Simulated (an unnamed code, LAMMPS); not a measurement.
Σ57 (558) [1-10] symmetric tilt, annealed from start 2, in Al (fcc)

Cell 30.51 × 17.15 × 25.95 Å, Al804, 804 atoms. Prepared with Mendelev's EAM (Al_mm.eam.fs) run with LAMMPS: 40 ps at 600 K, cooling over 40 ps and minimisation with the cell free along the normal, at the potential's lattice parameter; then scaled to the PBE one. 

Method: PBE, support functions at accuracy medium on the grid of 420 eV (PAW; the unnamed code).

Basis: localised support functions (accuracy medium) on a full density matrix. k-points: zone centre alone; occupations: Fermi-Dirac, 0.10 eV; spin polarisation not allowed. Spin-orbit coupling is left out.

```yaml
coordination (neighbours within 3.349 Å): 9.0 % 10-fold, 29.9 % 11-fold, 61.2 % 12-fold
Al-Al bonds, mean ± spread: 2.861 ± 0.068 Å
pressure: 0.01 GPa
cost_of_the_final_run: very roughly 90 core-minutes, 12 SCF iterations, 15 GiB
```
